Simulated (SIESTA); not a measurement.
# Worked example: self-consistent single point of Co4N (Pm-3m, 5 atoms in the cell) in SIESTA

Method of the run: GGA PBEsol, numerical atomic orbitals DZP, PseudoDojo PBEsol standard norm-conserving potentials (rewritten from UPF to PSML) (SIESTA).

Input:

```
# files in the folder: Co.psml N.psml (PseudoDojo PBEsol standard)
SystemName  Co4N
SystemLabel co4n

NumberOfAtoms                5
NumberOfSpecies              2
%block ChemicalSpeciesLabel
  1 27 Co
  2 7 N
%endblock ChemicalSpeciesLabel
LatticeConstant              1.0 Bohr
%block LatticeVectors
     7.009995751    0.000000000    0.000000000
     0.000000000    7.009995751    0.000000000
     0.000000000    0.000000000    7.009995751
%endblock LatticeVectors
AtomicCoordinatesFormat      Fractional
%block AtomicCoordinatesAndAtomicSpecies
     0.500000000    0.000000000    0.000000000  1
     0.000000000    0.500000000    0.000000000  1
     0.000000000    0.000000000    0.500000000  1
     0.500000000    0.500000000    0.500000000  1
     0.000000000    0.000000000    0.000000000  2
%endblock AtomicCoordinatesAndAtomicSpecies

XC.functional                GGA
XC.authors                   PBEsol
PAO.BasisSize                DZP
PAO.EnergyShift              0.005 Ry
MeshCutoff                   400 Ry
%block kgrid.MonkhorstPack
    9   0   0  0.0
    0   9   0  0.0
    0   0   9  0.0
%endblock kgrid.MonkhorstPack
OccupationFunction           FD
ElectronicTemperature        100.0 meV
Spin                         polarized
%block DM.InitSpin
  1 +3.00
  2 +3.00
  3 +3.00
  4 +3.00
  5 +0.00
%endblock DM.InitSpin

MaxSCFIterations             150
SCF.Mixer.Method             Pulay
SCF.Mixer.Weight             0.1
SCF.Mixer.History            6
SCF.DM.Tolerance             1.0E-04
Diag.ParallelOverK           true
WriteForces                  true
Charge.Mulliken              end
```

Output, abridged:

```
reinit: Reading from file input.fdf

reinit: System Name: Co4N
reinit: System Label: co4n

NOTE on units for spin output:
{S} is the spin magnetic moment, in units of the Bohr magneton,
assuming a g-factor for the electron spin of exactly 2.
The spin magnetic moment is then numerically equal to the charge inbalance,
in units of electrons, between the spin-up and -down channels.

coor:   Atomic-coordinates input format  =     Fractional

siesta: Atomic coordinates (Bohr) and species
siesta:      3.50500   0.00000   0.00000  1        1
siesta:      0.00000   3.50500   0.00000  1        2
siesta:      0.00000   0.00000   3.50500  1        3
siesta:      3.50500   3.50500   3.50500  1        4
siesta:      0.00000   0.00000   0.00000  2        5

siesta: System type = bulk

initatomlists: Number of atoms, orbitals, and projectors:      5    89    80

siesta: ******************** Simulation parameters ****************************
redata: Spin configuration                          = collinear
redata: Time-Reversal Symmetry                      = T
redata: Number of Atomic Species                    =        2
redata: Mesh Cutoff                                 =   400.0000 Ry
redata: Net charge of the system                    =     0.0000 |e|
redata: Min. number of SCF Iter                     =        0
redata: Max. number of SCF Iter                     =      150
redata: SCF convergence failure will abort job
redata: SCF mix quantity                            = Hamiltonian
redata: Mix DM or H after convergence               =   F
redata: Recompute H after scf cycle                 =   F
redata: Mix DM in first SCF step                    =   T
redata: No kicks to SCF
redata: DM Mixing Weight for Kicks                  =     0.5000
redata: Require Harris convergence for SCF          =   F
redata: Harris energy tolerance for SCF             =     0.000100 eV
   [... lines left out ...]
diag: Used triangular part                          = Lower
diag: Absolute tolerance                            =  0.100E-15
diag: Orthogonalization factor                      =  0.100E-05
diag: Memory factor                                 =  1.0000

superc: Internal auxiliary supercell:     5 x     5 x     5  =     125
superc: Number of atoms, orbitals, and projectors:    625  11125  10000

                        Single-point calculation

superc: Internal auxiliary supercell:     5 x     5 x     5  =     125
superc: Number of atoms, orbitals, and projectors:    625  11125  10000

outcell: Unit cell vectors (Ang):
        3.709530    0.000000    0.000000
        0.000000    3.709530    0.000000
        0.000000    0.000000    3.709530

outcell: Cell vector modules (Ang)   :    3.709530    3.709530    3.709530
outcell: Cell angles (23,13,12) (deg):     90.0000     90.0000     90.0000
outcell: Cell volume (Ang**3)        :     51.0454
new_DM -- step:     1
Initializing Density Matrix...

Attempting to read DM from file... Failed...
DM filled with atomic data (user-defined):

InitMesh: MESH = 48 x 48 x 48 = 110592
InitMesh: Mesh cutoff (required, used) =   400.000   462.750 Ry

stepf: Fermi-Dirac step function
        iscf     Eharris(eV)        E_KS(eV)     FreeEng(eV)     dDmax    Ef(eV) dHmax(eV)
   scf:    1   -16845.237578   -16898.851617   -16898.992002  0.605714 -2.573711 12.670705
     spin moment: {S} , |S| = {        0.0        0.0    7.38335 }     7.38335
   scf:    2   -16910.230711   -16906.770314   -16906.916954  0.235475 -3.173672 12.716200
     spin moment: {S} , |S| = {        0.0        0.0    7.24984 }     7.24984
   scf:    3   -16905.496993   -16909.106805   -16909.262856  0.245120 -3.760891  7.257871
     spin moment: {S} , |S| = {        0.0        0.0    7.10158 }     7.10158
   scf:    4   -16913.124354   -16912.781621   -16912.965767  0.167948 -4.424146  1.345344
     spin moment: {S} , |S| = {        0.0        0.0    6.92644 }     6.92644
   scf:    5   -16908.481173   -16911.461555   -16911.655839  0.094876 -4.818338  5.763870
     spin moment: {S} , |S| = {        0.0        0.0    6.48468 }     6.48468
   scf:    6   -16913.121651   -16912.392668   -16912.586568  0.026169 -4.750894  3.486085
   [... lines left out ...]
   scf:   18   -16912.968242   -16912.968384   -16913.183014  0.000620 -4.789778  0.003082
     spin moment: {S} , |S| = {        0.0        0.0    6.20967 }     6.20967
   scf:   19   -16912.968070   -16912.968226   -16913.183020  0.000661 -4.790346  0.002498
     spin moment: {S} , |S| = {        0.0        0.0    6.20688 }     6.20688
   scf:   20   -16912.968278   -16912.968252   -16913.183020  0.000172 -4.790628  0.003105
     spin moment: {S} , |S| = {        0.0        0.0    6.20706 }     6.20706
   scf:   21   -16912.968062   -16912.968157   -16913.183022  0.000347 -4.791000  0.001867
     spin moment: {S} , |S| = {        0.0        0.0    6.20528 }     6.20528
   scf:   22   -16912.968082   -16912.968119   -16913.183022  0.000129 -4.791172  0.001376
     spin moment: {S} , |S| = {        0.0        0.0    6.20456 }     6.20456
   scf:   23   -16912.968116   -16912.968118   -16913.183022  0.000037 -4.791237  0.000902
     spin moment: {S} , |S| = {        0.0        0.0    6.20444 }     6.20444
SCF Convergence by DM+H criterion
max |DM_out - DM_in|         :     0.0000369137
max |H_out - H_in|      (eV) :     0.0009024621
SCF cycle converged after 23 iterations

Using DM_out to compute the final energy and forces

siesta: E_KS(eV) =           -16912.9681

siesta: E_KS - E_eggbox =    -16912.9681

siesta: Atomic forces (eV/Ang):
     1   -0.000000   -0.000000   -0.000000
     2   -0.000000   -0.000000   -0.000000
     3    0.000000   -0.000000   -0.000000
     4    0.000000    0.000000    0.000000
     5   -0.000000   -0.000000    0.000000
   Tot   -0.000000   -0.000000   -0.000000
   Max    0.000000
   Res    0.000000    sqrt( Sum f_i^2 / 3N )
   Max    0.000000    constrained

Stress tensor Voigt[x,y,z,yz,xz,xy] (kbar):       91.53       91.53       91.53       -0.00       -0.00       -0.00
(Free)E + p*V (eV/cell)   -16916.0991
Target enthalpy (eV/cell)   -16913.1830

siesta: Program's energy decomposition (eV):
siesta: Ebs     =     -2665.088271
siesta: Eions   =     20841.713040
siesta: Ena     =      1484.584650
siesta: Ekin    =      7592.553567
siesta: Enl     =     -2109.509032
siesta: Eso     =         0.000000
siesta: Edftu   =         0.000000
siesta: DEna    =        71.378783
siesta: DUscf   =         1.571093
siesta: DUext   =         0.000000
siesta: Ex      =     -2951.010151
siesta: Ec      =      -160.823987
siesta: Exc     =     -3111.834139
siesta: Eharris =    -16912.968116
siesta: Etot    =    -16912.968118
siesta: FreeEng =    -16913.183022

siesta: Stress tensor (static) (eV/Ang**3):
siesta:     0.057126   -0.000000   -0.000000
siesta:    -0.000000    0.057126   -0.000000
siesta:    -0.000000   -0.000000    0.057126

siesta: Cell volume =         51.045406 Ang**3

siesta: Pressure (static):
siesta:                Solid            Molecule  Units
siesta:          -0.00062218         -0.00062218  Ry/Bohr**3
siesta:          -0.05712625         -0.05712625  eV/Ang**3
siesta:         -91.52633730        -91.52633730  kBar

mulliken: Atomic and Orbital Populations:

mulliken: Spin UP

Species: Co
Atom  Qatom  Qorb
               3s      4s      4s      3py     3pz     3px     4py     4pz
   [... lines left out; the populations from here on are Spin DOWN ...]
              0.087   0.667   0.789   0.704   0.667   0.704  -0.087  -0.113

             -0.100  -0.087  -0.092
   2  7.640   0.975   0.356  -0.120   0.990   1.002   1.002   0.087   0.148
              0.148   0.667   0.667   0.704   0.789   0.704  -0.087  -0.087

             -0.100  -0.113  -0.092
   3  7.640   0.975   0.356  -0.120   1.002   0.990   1.002   0.148   0.087
              0.148   0.789   0.667   0.704   0.667   0.704  -0.113  -0.087

             -0.087  -0.087  -0.104
   4  7.478   0.967   0.401  -0.135   1.000   1.000   1.000   0.161   0.161
              0.161   0.695   0.695   0.577   0.695   0.577  -0.099  -0.099

             -0.089  -0.099  -0.089

Species: N
Atom  Qatom  Qorb
               2s      2s      2py     2pz     2px     2py     2pz     2px
               3Pdxy   3Pdyz   3Pdz2   3Pdxz   3Pdx2-y2
   5  3.001   0.919  -0.089   0.753   0.753   0.753  -0.064  -0.064  -0.064
              0.025   0.025   0.016   0.025   0.016

mulliken: Qtot =       33.398

Mulliken Atomic Populations:
Atom #   charge [q] valence [e]      Sz [e]  Species
     1     0.345267   16.654733    1.375408  Co
     2     0.345267   16.654733    1.375409  Co
     3     0.345269   16.654731    1.375410  Co
     4     0.075419   16.924581    1.968754  Co
     5    -1.111223    6.111223    0.109461  N
 Total     0.000000                6.204441
```

The run converged in 23 iterations.

The starting cell comes from a database of computed structures (which also holds hypothetical and non-ambient phases and stackings), without a prior relaxation at this level. The magnetic order is the one reached from the typed start; others were not searched systematically. Values carry the incompleteness of an atom-centred basis. With a pressure of about -9 GPa the cell is away from its equilibrium volume at this level.

Cost on one core of a shared machine: roughly 3 min.
